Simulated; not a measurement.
## Effect of pressure 30 GPa on PbTiO3

Start from PbTiO₃ (space group P4mm, No. 99; a = 3.860 Å, c = 4.260 Å).

Now apply this change: a hydrostatic pressure of 30 GPa.

Method: DFT with PBEsol, PAW potentials and a 420 eV plane-wave cutoff, spin-orbit coupling left out. k-mesh 9×9×8 (Γ-centred); smearing 0.05 eV (Fermi–Dirac).

| quantity | base | changed | shift |
|---|---|---|---|
| lattice parameter a | 3.860 Å | 3.763 Å | -0.097 Å |
| c/a ratio | 1.104 | 1.002 | -0.102 |
| shortest interatomic distance | 1.762 Å | 1.848 Å | +0.086 Å |
| band gap | 1.70 eV | 1.32 eV | -0.38 eV |
| gap character | indirect, X → Z | indirect, X → Z | – |
| smallest direct gap | 2.36 eV | 1.33 eV | -1.03 eV |

Final structure:

```
PbTiO3
1.0
    3.76310     0.00000     0.00000
    0.00000     3.76310     0.00000
    0.00000     0.00000     3.76923
Ti Pb O
1 1 3
Cartesian
  1.88155   1.88155   1.62062
  0.00000   0.00000  -0.25959
  1.88155   1.88155   3.46839
  1.88155   0.00000   1.55429
  0.00000   1.88155   1.55429
```

Spin-orbit coupling, missing from the scalar runs, can matter with Pb. Load acts through the strain it causes; cell and atoms are relaxed under it. Whether these cells are dynamically stable was not tested. No other phases were tried under pressure. All final runs are without spin polarisation.
